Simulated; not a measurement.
Start of a relaxation of (CdSe)6/(LiBr)6 rock salt (001) superlattice on CdSe (CdSe held in this type, which need not be the stable form):

```
CELL_PARAMETERS angstrom
      4.05606     0.00000     0.00000
      0.00000     4.05606     0.00000
      0.00000     0.00000    33.21257
ATOMIC_POSITIONS crystal
  Cd 0.00000 0.00000 0.00000
  Se 0.50000 0.50000 0.00000
  Cd 0.50000 0.50000 0.08640
  Se 0.00000 0.00000 0.08640
  Cd 0.00000 0.00000 0.17280
  Se 0.50000 0.50000 0.17280
  Cd 0.50000 0.50000 0.25920
  Se 0.00000 0.00000 0.25920
  Cd 0.00000 0.00000 0.34559
  Se 0.50000 0.50000 0.34559
  Cd 0.50000 0.50000 0.43199
  Se 0.00000 0.00000 0.43199
  Li 0.00000 0.00000 0.51533
  Br 0.50000 0.50000 0.51533
  Li 0.50000 0.50000 0.59559
  Br 0.00000 0.00000 0.59559
  Li 0.00000 0.00000 0.67586
  Br 0.50000 0.50000 0.67586
  Li 0.50000 0.50000 0.75613
  Br 0.00000 0.00000 0.75613
  Li 0.00000 0.00000 0.83640
  Br 0.50000 0.50000 0.83640
  Li 0.50000 0.50000 0.91667
  Br 0.00000 0.00000 0.91667
```

Computed with PBE (plane waves to 420 eV, PAW). No spin–orbit coupling. Its k-point mesh 8×8×1, Fermi–Dirac width 0.01 eV.

Held fixed: cell quantities a, b, angles; free forces relaxed under 0.02 eV/Å.

Problem. What does it relax into, and how much energy is released?

Solution. The energy falls by 0.125 eV, and the end has space group P4/nmm, which the start had and the run cannot lower.

```
CELL_PARAMETERS angstrom
      4.05606     0.00000     0.00000
      0.00000     4.05606     0.00000
      0.00000     0.00000    33.49126
ATOMIC_POSITIONS crystal
  Cd 0.00000 0.00000 0.00444
  Se 0.50000 0.50000 0.00054
  Cd 0.50000 0.50000 0.08565
  Se 0.00000 0.00000 0.08815
  Cd 0.00000 0.00000 0.17414
  Se 0.50000 0.50000 0.17256
  Cd 0.50000 0.50000 0.25786
  Se 0.00000 0.00000 0.25943
  Cd 0.00000 0.00000 0.34635
  Se 0.50000 0.50000 0.34385
  Cd 0.50000 0.50000 0.42756
  Se 0.00000 0.00000 0.43146
  Li 0.00000 0.00000 0.51441
  Br 0.50000 0.50000 0.51674
  Li 0.50000 0.50000 0.59699
  Br 0.00000 0.00000 0.59599
  Li 0.00000 0.00000 0.67574
  Br 0.50000 0.50000 0.67621
  Li 0.50000 0.50000 0.75626
  Br 0.00000 0.00000 0.75578
  Li 0.00000 0.00000 0.83500
  Br 0.50000 0.50000 0.83601
  Li 0.50000 0.50000 0.91758
  Br 0.00000 0.00000 0.91526
```
